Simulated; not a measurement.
Starting geometry of a relaxation of a model of amorphous Si$_{24}$O$_{48}$Ru, as a machine-learned potential (CHGNet) left it. It is a model cell: composition and starting density were chosen by hand, and all elements were melted together.

```
CELL_PARAMETERS angstrom
     10.32040     0.00000     0.00000
      0.00000    10.32040     0.00000
      0.00000     0.00000    10.32040
ATOMIC_POSITIONS crystal
  Si 0.12799 0.22376 0.11831
  Si 0.69740 0.67916 0.47935
  Si 0.49696 0.50121 0.00483
  Si 0.06490 0.53145 0.30026
  Si 0.65620 0.14582 0.32446
  Si 0.97189 0.52922 0.82845
  Si 0.39993 0.98468 0.99315
  Si 0.69659 0.58059 0.20613
  Si 0.38298 0.37171 0.61723
  Si 0.96535 0.03383 0.75899
  Si 0.82475 0.76988 0.72200
  Si 0.49576 0.24401 0.84717
  Si 0.19291 0.73739 0.44222
  Si 0.11313 0.95344 0.99955
  Si 0.88681 0.33533 0.72952
  Si 0.36726 0.12261 0.26236
  Si 0.64527 0.25289 0.59806
  Si 0.87271 0.35323 0.23237
  Si 0.42141 0.66582 0.60695
  Si 0.54215 0.75879 0.85066
  Si 0.19132 0.46716 0.02617
  Si 0.75117 0.86353 0.26930
  Si 0.03139 0.79780 0.21898
  Si 0.14077 0.98247 0.54626
  O  0.27889 0.30945 0.51803
  O  0.52861 0.35102 0.55594
  O  0.68532 0.79252 0.79339
  O  0.51134 0.19203 0.27620
  O  0.87587 0.91927 0.69422
  O  0.10666 0.04071 0.68780
  O  0.69815 0.82238 0.41262
  O  0.60988 0.19842 0.74452
  O  0.37574 0.29838 0.75830
  O  0.68663 0.00765 0.25069
  O  0.53977 0.35874 0.94809
  O  0.16631 0.81249 0.30406
  O  0.17321 0.31122 0.99360
  O  0.14439 0.58739 0.42539
  O  0.33941 0.51313 0.00362
  O  0.16102 0.48796 0.18149
  O  0.01102 0.43634 0.69817
  O  0.85122 0.42369 0.86211
  O  0.99327 0.98656 0.90507
  O  0.80230 0.47246 0.15276
  O  0.70791 0.57047 0.36483
  O  0.11441 0.06866 0.10567
  O  0.11474 0.82605 0.54844
  O  0.92415 0.67906 0.80639
  O  0.38580 0.00877 0.15049
  O  0.07196 0.05924 0.42299
  O  0.26037 0.23688 0.21127
  O  0.81249 0.68664 0.58713
  O  0.71475 0.73852 0.17257
  O  0.43035 0.75649 0.73677
  O  0.77948 0.33592 0.61303
  O  0.55659 0.52981 0.14939
  O  0.65931 0.14060 0.48510
  O  0.91197 0.18218 0.76010
  O  0.34291 0.73731 0.48943
  O  0.07680 0.81792 0.06999
  O  0.76302 0.25380 0.28299
  O  0.97976 0.65081 0.24107
  O  0.98080 0.27053 0.15111
  O  0.49908 0.86644 0.95850
  O  0.55377 0.61447 0.91159
  O  0.35567 0.52604 0.63959
  O  0.25673 0.94729 0.93381
  O  0.90805 0.88832 0.25876
  O  0.56679 0.64495 0.55604
  O  0.08947 0.54299 0.93304
  O  0.45246 0.11786 0.92859
  O  0.96459 0.41856 0.34636
  Ru 0.23886 0.14982 0.44068
```

Level of theory: PBE, scalar-relativistic without spin-orbit coupling (plane waves to 420 eV, PAW). Sampling: the zone centre alone; Fermi-Dirac width 0.01 eV; collinear spin, started from moments on atoms; no Hubbard U, moments started parallel, and no other order was tried (at the end a net moment of 2.0 μB). The cell may change its shape at fixed volume.

Bonds are counted up to Si-Si 2.60 Å, Si-O 1.90 Å, Si-Ru 2.83 Å, O-O 1.58 Å, O-Ru 2.33 Å, Ru-Ru 3.21 Å. Two cations that share two anions don't count as bonded, nor two that share one unless they lie closer than Si-Si 2.38 Å, Si-Ru 2.75 Å, Ru-Ru 3.12 Å.

What does the relaxation do?

The energy falls by 14 meV/atom in 24 steps, and the largest force component goes from 1.25 to 0.019 eV/Å. The calculation finished and met its thresholds. Stress components of up to 0.6 GPa stay. Mean coordination at one set of cut-offs (metal atoms count anions alone where O, N, F or Cl are present): Si 4.00 to 4.00, O 2.00 to 2.00, Ru 2.00 to 2.00.

How do the atoms move (Å, apart from the cell's own change and a common shift)?


| atom | dx | dy | dz |
|---|---|---|---|
| O30 | -0.94 | 0.43 | -0.58 |
| O43 | 0.71 | -0.42 | -0.66 |
| O58 | -0.10 | -0.27 | 0.77 |
| O69 | -0.10 | 0.58 | -0.44 |
| Si24 | -0.40 | 0.44 | -0.33 |
| O31 | 0.62 | 0.00 | 0.02 |
| O55 | 0.13 | -0.43 | 0.42 |
| O67 | 0.24 | -0.53 | 0.16 |
| O50 | -0.05 | 0.31 | -0.48 |
| O41 | 0.07 | -0.42 | 0.37 |
| O25 | 0.51 | 0.12 | -0.18 |
| O27 | 0.11 | -0.45 | 0.29 |
| Si15 | 0.04 | -0.29 | 0.46 |
| O26 | 0.33 | 0.23 | 0.35 |
| O47 | -0.20 | 0.36 | -0.24 |
| O65 | -0.42 | -0.03 | -0.05 |
| O59 | -0.18 | 0.36 | 0.12 |
| O71 | -0.39 | -0.01 | -0.15 |
| Si14 | 0.18 | -0.29 | -0.23 |
| O46 | 0.00 | -0.10 | -0.40 |
| O54 | 0.27 | 0.29 | -0.08 |
| Si19 | 0.07 | 0.36 | -0.14 |
| O66 | 0.23 | 0.27 | -0.14 |
| Ru73 | -0.12 | 0.32 | -0.17 |
| O29 | -0.26 | -0.16 | 0.21 |
| O52 | -0.21 | -0.27 | 0.11 |
| O68 | 0.05 | 0.20 | -0.27 |
| Si9 | 0.26 | 0.21 | -0.01 |
| O64 | 0.29 | 0.14 | 0.02 |
| O32 | -0.22 | -0.23 | 0.00 |
| O39 | -0.04 | -0.15 | 0.27 |
| Si11 | -0.05 | -0.25 | 0.11 |
| Si13 | -0.08 | 0.25 | -0.07 |
| O42 | 0.06 | 0.02 | 0.24 |
| O33 | 0.01 | 0.22 | -0.08 |
| Si17 | 0.03 | -0.10 | 0.21 |
| O48 | 0.15 | -0.14 | -0.10 |
| Si6 | 0.10 | -0.12 | 0.14 |
| O63 | -0.05 | -0.18 | 0.09 |
| Si12 | -0.18 | -0.05 | -0.07 |
| O61 | 0.03 | -0.03 | 0.19 |
| O60 | -0.08 | -0.12 | -0.13 |
| O37 | -0.18 | -0.04 | 0.04 |
| O38 | -0.04 | 0.18 | 0.01 |
| Si10 | -0.11 | -0.15 | -0.01 |
| Si22 | 0.16 | 0.02 | -0.01 |
| O34 | -0.09 | -0.07 | 0.12 |
| O44 | 0.01 | -0.15 | 0.06 |
| O36 | 0.00 | 0.09 | -0.12 |
| Si23 | 0.01 | 0.08 | -0.13 |
| Si1 | -0.09 | -0.11 | -0.06 |
| O70 | 0.09 | 0.07 | 0.10 |
| Si18 | 0.01 | -0.11 | 0.10 |
| O51 | -0.12 | -0.06 | -0.04 |
| O49 | 0.10 | 0.07 | -0.05 |
| Si21 | -0.04 | -0.02 | 0.13 |
| O28 | 0.00 | 0.07 | 0.10 |
| Si5 | -0.04 | 0.02 | 0.11 |
| O62 | -0.06 | 0.10 | 0.03 |
| O40 | -0.08 | 0.03 | 0.07 |
| O57 | -0.09 | -0.01 | 0.06 |
| O35 | -0.05 | -0.10 | 0.00 |
| Si4 | -0.05 | 0.09 | 0.04 |
| O56 | 0.06 | 0.01 | -0.09 |
| Si2 | 0.06 | 0.06 | -0.07 |
| Si3 | -0.09 | -0.05 | 0.02 |
| Si16 | 0.02 | 0.08 | -0.04 |
| O45 | -0.06 | -0.06 | -0.03 |
| Si7 | 0.07 | -0.05 | -0.01 |
| O53 | 0.06 | -0.04 | 0.04 |
| Si8 | 0.03 | -0.07 | 0.01 |
| Si20 | 0.05 | -0.02 | 0.04 |
| O72 | 0.02 | 0.05 | 0.03 |
